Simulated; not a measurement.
Take C in the diamond structure (space group Fd-3m, No. 227; a = 3.5538 Å) as the base. Axes: x, y, z lie along the cube axes.

The values are results of PBEsol, PAW, 420 eV (no spin-orbit coupling), not measurements.

Perturbation: uniaxial strain ε_zz = −2.00 %, all other strain components held at zero; the atoms relax in the strained cell.

Task: Predict the stress tensor and what it implies for the stiffness.

Result: Stress of the strained cell less that of the base (GPa, compression positive):
```
   3.17    0.00    0.00
   0.00    3.17    0.00
   0.00    0.00   21.97
```

Then −Δσ_ii/ε with ε = -0.0200 gives secant stiffness values (nonlinear terms included at this strain): C33 ≈ 1100 GPa, C13 ≈ 159 GPa and C23 ≈ 159 GPa.

As a check, the harmonic strain energy −½ V₀ Δσ:ε is 7.7 meV/atom; the computed energy rise is 7.6 meV/atom.

No phonon test of stability was made.
